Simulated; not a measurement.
The reference is AlN in the rock salt structure (space group Fm-3m, No. 225; a = 4.045 Å; a cell from a computed database, its experimental status unchecked).

Levels (PAW): PBEsol (420 eV, no SOC); HSE06 (420 eV, without spin-orbit coupling).

Its gap is 4.55 eV with PBEsol and 6.02 eV with HSE06.

Now apply this change: every lattice vector is shortened by 1.17 %, atoms relaxed at fixed cell.

With PBEsol the gap becomes 4.89 eV.

Question: If the HSE06 correction stayed the same, what would the HSE06 gap be, and what does the HSE06 run give?

Answer: A rigid correction of +1.47 eV gives 6.36 eV. The HSE06 run gives 6.40 eV, so the correction itself changes by +0.04 eV.

Single points use the geometry relaxed with PBEsol. HSE06 gaps are upper bounds (no full band path). The cells carry an imposed strain or load. Stability against distortions was not tested. This is not the structure that AlN has at room temperature and ambient pressure.
